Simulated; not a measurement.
# A computed series for V5Si3: pressure series

Take V$_{5}$Si$_{3}$ (space group I4/mcm, No. 140; a = 9.309 Å, c = 4.677 Å) as the base.

Cell and atoms are relaxed at each pressure.

Calculations: PBEsol (plane waves to 420 eV, PAW, scalar-relativistic without spin-orbit coupling).

Notes on the quantities. enthalpy: H = E + PV relative to the base's energy.

```json
[
 {"case": "base", "enthalpy": "–", "volume per atom": "12.67 Å³", "c/a ratio": "0.502"},
 {"case": "pressure −2 GPa", "enthalpy": "-0.16 eV/atom", "volume per atom": "12.79 Å³", "c/a ratio": "0.503"},
 {"case": "pressure −1 GPa", "enthalpy": "-0.08 eV/atom", "volume per atom": "12.73 Å³", "c/a ratio": "0.503"},
 {"case": "pressure 0.3 GPa", "enthalpy": "+0.02 eV/atom", "volume per atom": "12.65 Å³", "c/a ratio": "0.502"},
 {"case": "pressure 0.7 GPa", "enthalpy": "+0.06 eV/atom", "volume per atom": "12.62 Å³", "c/a ratio": "0.502"},
 {"case": "pressure 1.5 GPa", "enthalpy": "+0.12 eV/atom", "volume per atom": "12.58 Å³", "c/a ratio": "0.502"},
 {"case": "pressure 3 GPa", "enthalpy": "+0.24 eV/atom", "volume per atom": "12.49 Å³", "c/a ratio": "0.502"},
 {"case": "pressure 5 GPa", "enthalpy": "+0.39 eV/atom", "volume per atom": "12.38 Å³", "c/a ratio": "0.502"},
 {"case": "pressure 7.5 GPa", "enthalpy": "+0.58 eV/atom", "volume per atom": "12.25 Å³", "c/a ratio": "0.501"},
 {"case": "pressure 10 GPa", "enthalpy": "+0.77 eV/atom", "volume per atom": "12.12 Å³", "c/a ratio": "0.501"}
]
```

Load acts through the strain it causes; cell and atoms are relaxed under it. Whether these cells are dynamically stable was not tested. No other phases were tried under pressure. Seeded moments were not kept for the base. All final runs are without spin polarisation.

The program is a quantum-chemistry and plane-wave code.
